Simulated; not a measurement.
ZnTe (R3m): band-edge transport data

Input:

```yaml
crystal:
  lattice:
    - [-0.09585, 3.02772, 3.02772]
    - [3.02772, -0.09585, 3.02772]
    - [3.02772, 3.02772, -0.09585]
  atoms:
    - { symbol: Zn, position: [0.99751, 0.99751, 0.99751] }
    - { symbol: Te, position: [0.25249, 0.25249, 0.25249] }
```

All values below come from PBE with spin-orbit coupling, rigid bands (plane waves, PAW). Condition of this run: biaxial stress in (111) of -2.8 GPa (compression positive) (the target of the relaxation). Geometry: cell and atoms relaxed with PBEsol, then loaded as said.

```yaml
band_gap: 0.75 eV
electron conductivity mass (300 K, dilute): 0.087 mₑ
hole conductivity mass (300 K, dilute): 0.29 mₑ
effective density of states N_c (300 K): 5.9e17 cm⁻³
effective density of states N_v (300 K): 4.8e18 cm⁻³
density_of_states_mass_electrons: 0.083 mₑ
density_of_states_mass_holes: 0.33 mₑ
Seebeck coefficient, n-type 1e19 cm⁻³, 300 K: -60 μV/K
Seebeck coefficient, p-type 1e19 cm⁻³, 300 K: 189 μV/K
best p-type power factor at 300 K for τ = 10 fs (best axis; densities from 1e16 to 1e21 cm⁻³ tried, whether or not they can be reached): 4.1 μW/(cm·K²) at 3e20 cm⁻³
```

Rigid bands; masses and Seebeck coefficients take one relaxation time τ for all states and one kind of carrier; polarons and phonon drag are left out. Geometry: cell and atoms relaxed with PBEsol.
